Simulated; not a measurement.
## Ru-slab (√7×√7) on MoTe2 (2×2), started at parallel, shifted by (2/3,1/3) (MoTe2 trigonal-prismatic (1H); layers strained to one cell); the local minimum reached from a spacing of 2.9 Å, and another start can end elsewhere

All values below come from PBE+D3(BJ) (plane waves to 420 eV, PAW). No spin–orbit coupling; the runs are not spin-polarised; with elements this heavy it can move edges by tenths of an eV. Its k-point mesh 6×6×1, Fermi–Dirac width 0.05 eV. A dipole correction is on.

* **height from the highest Te atom to the lowest Ru atom (the Te face is buckled, so the mean planes lie further apart)**: 2.37 Å
* **step of the vacuum level across the stack (top less bottom)**: +0.84 eV
* **interaction energy of the frozen layers**: -127.5 meV/Å²
* **interaction energy without the D3 term at this geometry**: -51.2 meV/Å²
* **work functions of the lower and upper faces**: 4.18 and 5.02 eV
* **estimate of the barrier from a rigid shift of the sheet's edges**: withheld, since binding this strong or this close can mix the sheet's bands with the metal's
* **work function of the free Ru-slab face**: 5.09 eV
* **electron barrier by the Schottky–Mott rule, from the layers frozen as in the stack**: 1.43 eV, more than the frozen sheet's gap of 1.14 eV, so the rule puts the metal's Fermi level below the sheet's valence band edge

```xyz
40
Lattice="7.0072 0.0000 0.0000 -3.5036 6.0684 0.0000 0.0000 0.0000 30.9250" Properties=species:S:1:pos:R:3 pbc="T T T"
Te     1.7267     1.0141     9.2854
Te     0.0000     4.0456     9.2815
Te     5.2656     0.9883     9.2854
Te     3.5186     4.0660     9.2854
Mo    -0.0164     2.0478    11.1136
Mo    -1.7219     5.0588    11.1136
Mo     3.5036     2.0228    11.0517
Mo     1.7384     5.0303    11.1136
Te     1.7495     1.0460    12.8895
Te     0.0000     4.0456    13.0428
Te     5.2266     0.9921    12.8895
Te     3.5347     4.0303    12.8895
Ru     1.9983     1.7172    15.4200
Ru     1.4950     4.3281    15.4131
Ru     4.5209     0.8720    15.4200
Ru     3.9916     3.4792    15.4200
Ru     0.0000     0.0000    15.4186
Ru    -0.5029     2.6097    15.4131
Ru    -0.9921     5.1991    15.4131
Ru     3.0072     0.5683    17.5206
Ru     2.4922     3.1800    17.5206
Ru     2.0136     5.7750    17.5282
Ru     5.0114     2.3201    17.5206
Ru    -2.5045     4.9248    17.5282
Ru     0.4908     1.4371    17.5282
Ru     0.0000     4.0456    17.5044
Ru     2.0021     1.7338    19.6715
Ru     1.5015     4.3346    19.6746
Ru     4.5046     0.8669    19.6715
Ru     4.0041     3.4677    19.6715
Ru     0.0000     0.0000    19.6875
Ru    -0.5005     2.6008    19.6746
Ru    -1.0010     5.2015    19.6746
Ru     3.0031     0.5779    21.7731
Ru     2.5026     3.1787    21.7731
Ru     2.0021     5.7795    21.7765
Ru     5.0052     2.3118    21.7731
Ru    -2.5026     4.9125    21.7765
Ru     0.5005     1.4449    21.7765
Ru     0.0000     4.0456    21.7646
```
